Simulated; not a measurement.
Take AlP in the zinc blende structure (space group F-43m, No. 216; a = 5.5078 Å) as the base. Axes: x, y, z lie along the cube axes.

The values are results of an electronic-structure code, PBE, PAW, cutoff 420 eV, without spin-orbit coupling, not measurements.

Before the change:

| Property | Value |
|---|---|
| Electron mass | 0.81 mₑ along k, 0.25 mₑ across (at X) |
| Band gap | 1.63 eV |
| Valence-band top at Γ | 0.00, 0.00, 0.00 eV |

It is then changed as follows: uniaxial strain ε_yy = +2.12 %, all other strain components held at zero, atoms relaxed at fixed cell.

### Question
Predict the new electron mass.

### Answer
The electron mass changes from 0.81 mₑ along k, 0.25 mₑ across (at X) to 0.89 mₑ along k, 0.26 mₑ across (at X).

### Question
What happens to the band gap?

### Answer
The band gap decreases by 0.03 eV (1.63 eV → 1.60 eV).

### Question
Estimate the effect on the valence-band top at Γ.

### Answer
The valence-band top at Γ (three highest levels, from the VBM) goes from 0.00, 0.00, 0.00 eV to 0.00, 0.00, -0.10 eV.

Masses are band curvatures over ±0.01 Å⁻¹ around the edge. Along k means along the line from Γ to the band edge. No phonon test of stability was made.
